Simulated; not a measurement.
Unnamed-code run on a sheet of HfS2 (3 atoms in the cell): self-consistent single point

Method of the run: PBE, PAW files (plane waves; the unnamed code).

This input was run:

Unnamed-code input:
```yaml
crystal:
  lattice:
    - [3.613429, 0.000000, 0.000000]
    - [-1.806715, 3.129321, 0.000000]
    - [0.000000, 0.000000, 16.937916]
  atoms:
    - { symbol: Hf, position: [-0.000226, -0.008144, 0.502805] }
    - { symbol: S, position: [0.349330, 0.676572, 0.587988] }
    - { symbol: S, position: [0.650896, 0.331572, 0.409207] }
basis:
  ecutwfc: 420.0 eV
kpoints:
  mp_grid:
    grid: [6, 6, 1]
hamiltonian:
  xc: pbe
  pseudopotentials:
    paw: { folder: ./paw }
    kind: paw
scf:
  occupations:
    method: cold
    width: 0.1 eV
output:
  forces: true
  eigenvalues: true
  stress: true
```

The program printed (abridged):

```
WARN dft: RAYON_NUM_THREADS=1 ignored (pool sized by the plan → 1); use --threads N
Pseudopotentials: kind: paw
Pseudopotential: Hf, paw, valence charge 26
Pseudopotential: S, paw, valence charge 6
Crystal: 3 atoms, lattice volume = 191.527 Å³
Basis set: ecut = 420 eV, 3705 PW (Γ), exchange–correlation on 50×50×240 points (8 copies of the dense FFT grid, shifted against one another)
Bands: 23, of which v1, the nominal top of the filled ones, is band 19 counted from 1 (18 counted from 0)
Symmetry: 1 space group operations
Space group: P1 (ITA 1), of the structure as read, at distance tolerance 5.8e-5 Å
k-points: 20 of 36 (time reversal used)
Initial density: superposition of atomic densities (neutral atoms: chi_scale 0, normalization atom)
Initial wavefunctions: pseudopotential atomic-orbital guess
Eigensolver: davidson
Functional: x = pbe(κ = 0.804, μ = 0.2195149727645171), c = pbe(β = 0.06672455060314922)
SCF iter   1: F=—  HF=-17531.862282 eV  |F-HF|=—  |Δ(HF+E_count)|=         —  Δρ=3.17e-2  dr2=3.30e0  ethr=3.10e-3  ⟨swp⟩=9.1  Hψ=2614  notcnv=0
all-band conjugate gradients solve this SCF's bands
preconditioner: auto → Resta (q_TF=auto, 2.084 Å⁻¹)
SCF iter   2: F=—  HF=-17531.011598 eV  |F-HF|=—  |Δ(HF+E_count)|=   8.51e-1  S|Δr|=   5.14e-9  Δρ=1.27e-2  dr2=4.23e-1  ethr=3.10e-3  ⟨swp⟩=4.0  Hψ=1226  notcnv=0
SCF iter   3: F=—  HF=-17530.945983 eV  |F-HF|=—  |Δ(HF+E_count)|=   6.56e-2  S|Δr|=   5.27e-9  Δρ=6.69e-3  dr2=1.09e-1  ethr=1.11e-3  ⟨swp⟩=3.0  Hψ=874  notcnv=0
SCF iter   4: F=—  HF=-17530.937838 eV  |F-HF|=—  |Δ(HF+E_count)|=   8.15e-3  S|Δr|=   5.70e-9  Δρ=3.05e-3  dr2=2.58e-2  ethr=2.86e-4  ⟨swp⟩=3.5  Hψ=1020  notcnv=0
SCF iter   5: F=—  HF=-17530.937858 eV  |F-HF|=—  |Δ(HF+E_count)|=   1.98e-5  S|Δr|=   4.94e-9  Δρ=1.33e-3  dr2=7.60e-3  ethr=6.78e-5  ⟨swp⟩=2.0  Hψ=657  notcnv=0
SCF iter   6: F=—  HF=-17530.937400 eV  |F-HF|=—  |Δ(HF+E_count)|=   4.58e-4  S|Δr|=  7.74e-11  Δρ=2.92e-4  dr2=2.00e-4  ethr=2.00e-5  ⟨swp⟩=3.0  Hψ=762  notcnv=0
SCF iter   7: F=—  HF=-17530.937402 eV  |F-HF|=—  |Δ(HF+E_count)|=   1.77e-6  S|Δr|=  9.03e-12  Δρ=1.22e-4  dr2=2.77e-5  ethr=5.26e-7  ⟨swp⟩=2.0  Hψ=757  notcnv=0
SCF iter   8: F=—  HF=-17530.937431 eV  |F-HF|=—  |Δ(HF+E_count)|=   2.93e-5  S|Δr|=  5.27e-11  Δρ=3.34e-5  dr2=2.49e-6  ethr=7.29e-8  ⟨swp⟩=2.0  Hψ=756  notcnv=0
SCF iter   9: F=—  HF=-17530.937433 eV  |F-HF|=—  |Δ(HF+E_count)|=   1.68e-6  S|Δr|=  2.67e-11  Δρ=6.96e-6  dr2=1.43e-7  ethr=6.56e-9  ⟨swp⟩=2.0  Hψ=839  notcnv=0
SCF iter  10: F=-17530.937433 eV  HF=-17530.937433 eV  |F-HF|=6.62e-10  |Δ(HF+E_count)|=   7.42e-9  S|Δr|=  5.80e-12  Δρ=1.21e-6  dr2=2.48e-9  ethr=2.63e-10  ⟨swp⟩=8.2  Hψ=2410  notcnv=0
SCF 1 converged in 10 iterations: F = -17530.937433 eV  dr2 = 2.48e-9
SCF converged after 10 iterations
Stability not checked (fill_not_monotonic)
Free energy (F): -17530.937433 eV
F+E_penalty+E_count: -17530.937433 eV  (lagrangian_ev)
Harris-Foulkes:  -17530.937433 eV  (|F-HF|=6.62e-10)
Internal energy: -17530.937433 eV  (E = F + TS)
E sigma→0 (E₀):  -17530.937433 eV
Fermi energy:    -0.534179 eV
Step filling:    the computed levels leave a gap of 0.9036 eV = 9.0 smearing widths
--- Per-component energies (eV) ---
  E_band       = -595.174670
  E_kinetic    = 613.830289
  E_local      = -28408.525356  (includes V_loc(G=0)·N_el)
  E_nonlocal   = 129.806717
  E_hartree    = 13783.059099
  E_xc         = -442.985877
  E_vxc        = -418.324309  (∫ρ·V_xc dr)
  E_paw        = -8914.415946  (= ΣΔE_a)
  E_vpaw       = -78.075281  (= ΣTr[D̂ρ^β])
  E_aug_tail   = 0.000085  (compensation charges beyond the density's cutoff)
  E_ewald      = 5708.293555
  E_smearing   = 0.000000  (= −TS)
  E_closure    = 0.000000  (closes the sum)
  E_count      = 0.000000  (occupations off the electron count; not in F)
  Σ components = -17530.937433   (vs F -17530.937433, Δ=0.00e0)
--- Forces (eV/Å), atoms counted from 1 ---
  atom   1  Hf     0.08199394     0.10007733    -1.21674697
  atom   2  S     -0.32443411    -0.21174957     0.05860835
  atom   3  S      0.24243445     0.11167722     1.15812956
  max |Σ_I F_I| component: 9.06e-6 eV/Å
--- Stress (GPa, compression-positive) ---
        0.205735       0.156891      -0.713081
        0.156891      -0.125368      -0.403676
       -0.713081      -0.403676      -1.465880
  P = ⅓ Tr σ = -0.4618 GPa (-4.618 kbar)
  The stress holds the Pulay correction. Without it, at fixed plane waves, as pw.x and ABINIT print it: P = -0.4726 GPa
--- Band table (eV; the first three rows and the last of 20) ---
  k-point 0: bands = ["-63.2443", "-31.8652", "-31.7780", "-31.7611", "-14.0086", "-13.2854", "-13.1817", "-13.1599", "-13.1592", "-13.1525", "-13.1450", "-13.1423", "-12.4960", "-5.3350", "-3.6603", "-3.5776", "-2.1681", "-1.1030", "-1.0550", [...]
  k-point 1: bands = ["-63.2426", "-31.8562", "-31.8214", "-31.7774", "-13.7593", "-13.2526", "-13.1790", "-13.1586", "-13.1545", "-13.1505", "-13.1461", "-13.1262", "-12.4989", "-4.9985", "-4.1919", "-3.5435", "-2.5788", "-1.7797", "-1.6074", [...]
  k-point 2: bands = ["-63.2392", "-31.9170", "-31.8368", "-31.8004", "-13.3893", "-13.1953", "-13.1736", "-13.1629", "-13.1595", "-13.1499", "-13.1460", "-12.9564", "-12.4013", "-5.1898", "-4.3649", "-3.7062", "-3.5171", "-2.1660", "-2.0116", [...]
  k-point 19: bands = ["-63.2376", "-31.9679", "-31.8275", "-31.8077", "-13.3027", "-13.1713", "-13.1685", "-13.1632", "-13.1531", "-13.1446", "-13.1404", "-12.9153", "-12.1614", "-5.8742", "-4.2432", "-3.6354", "-3.5228", "-2.4677", "-2.0723", [...]
```

The run converged in 10 iterations.

The starting cell was generated: these elements placed on a structure prototype, without a prior relaxation; it need not be a known phase or ordering of this composition. Its atoms were displaced at random. Spin-orbit coupling is off. Forces in this geometry exceed 1 eV/Å.
